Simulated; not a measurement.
**extra hole seeded on O (bixbyite In2O3 host)**

Method: PBE, PAW (plane waves to 420 eV). Set-up: 80-site cell; Γ-point k-points; start: hole seeded on O; no spin–orbit coupling; zone-centre errors of half an eV possible; relaxed from one start, so a lower configuration may exist.

Neighbours after relaxation, in Å: of the O atom: In 2.16, In 2.21, In 2.24, In 2.25.

```json
[
 {"charge": "+1", "moment (μB)": "0.9", "point group": "Th", "largest move off a lattice site (Å)": "0.00"}
]
```

Point groups are those of the whole cell at tolerances of 0.03 and 0.1 Å ("near" where only the looser one holds); none is given for unsettled states.

In this PBE run the hole isn't trapped on one atom: none holds more than 0.02 μB. PBE's self-interaction error favours spread-out holes, so this doesn't show that holes can't self-trap in In2O3.

All states together cost about 9 core-minutes (a rough figure).
